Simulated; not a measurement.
Take NiO in the rock salt structure (space group Fm-3m, No. 225; ferromagnetic) as the base.

```xyz
2
Lattice="0.0000 2.1079 2.1079 2.1079 0.0000 2.1079 2.1079 2.1079 0.0000" Properties=species:S:1:pos:R:3 pbc="T T T"
O      0.0000     0.0000     0.0000
Ni     2.1079     2.1079     2.1079
```

Cartesian axes are those of the cell as printed.

Computed with DFT with PBE, PAW potentials and a 420 eV plane-wave cutoff, scalar-relativistic without spin-orbit coupling.

Base values:

```
Item                   Value
-------------------  -------
Largest site moment  1.45 μB
Band gap                zero
```

The change: a free-standing slab of 1 layer (2 atoms, 2 a layer) is cut normal to the z axis, with 15 Å of vacuum and the in-plane cell held at bulk; forces were under the threshold from the start, so the atoms kept their bulk positions.

Question: How does this affect the largest site moment and band gap?

Answer: The largest site moment drops by 0.22 μB to 1.23 μB; the band gap stays zero.

Whether these cells are dynamically stable was not tested. No Hubbard U is applied and the magnetic state is the run's own (NiO ferromagnetic); other magnetic orders, which need larger cells, were not tried and can change the gap. In its common phase, real NiO is an antiferromagnetic insulator at low temperature.
